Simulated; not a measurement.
Worked sum: formation energy of AlFe (CsCl type, Pm-3m) from the elements

Consider the formation energy of AlFe (CsCl type, Pm-3m) from the elements. Reaction: Al (fcc) + Fe (bcc) → AlFe (CsCl type). Negative: the products are lower in energy. The value is per atom of the solid.

AlFe (CsCl type, Pm-3m), 2 atoms in the cell; spin state with PBE: net moment 0.7 μB a cell. Conventional cell: a = b = c = 2.876 Å, α = β = γ = 90.00°.

Fe (bcc, Im-3m), 1 atom in the cell; spin state with PBE: net moment 2.2 μB a cell.

Setting: static, neutral cells (PAW) whose structures rest at the PBE level. The program runs with its PAW set soft_1. Other levels take these structures. The lattices are those relaxed with PBE, so at other levels the solids can be strained, which adds to the spread. A dispersion term (D3(BJ), or D4 for r2SCAN) was computed beside these levels and is taken off wherever the name lacks it. Space groups of crystals are read within 0.01 Å. Spin states are those reached from the starting moments, not proven ground states. Where moments are parallel, another order may lie lower. The state moves with the level: Fe (bcc) has a net moment of 2.6 μB with r2SCAN and 2.2 μB with PBE.

Total energies of the cells in eV, at zero smearing width. They compare only within one column; the weights balance every element.

```csv
cell,atoms,weight,r2SCAN,PBE+D3(BJ)
AlFe (CsCl type),2,+1,-5026.51930,-5019.42799
Al (fcc),1,−1,-540.40807,-537.84094
Fe (bcc),1,−1,-4485.88039,-4480.84561
```

r2SCAN: (-5026.51930) − (-540.40807) − (-4485.88039) = -0.231 eV; dividing by 2 atoms gives -0.12 eV/atom.

PBE+D3(BJ): (-5019.42799) − (-537.84094) − (-4480.84561) = -0.741 eV; dividing by 2 atoms gives -0.37 eV/atom.

What follows from the r2SCAN value: A formula unit of AlFe has 2 atoms, so it forms with -0.1154 × 2 = -0.231 eV, or -22.3 kJ/mol at 96.485 kJ/mol per eV.
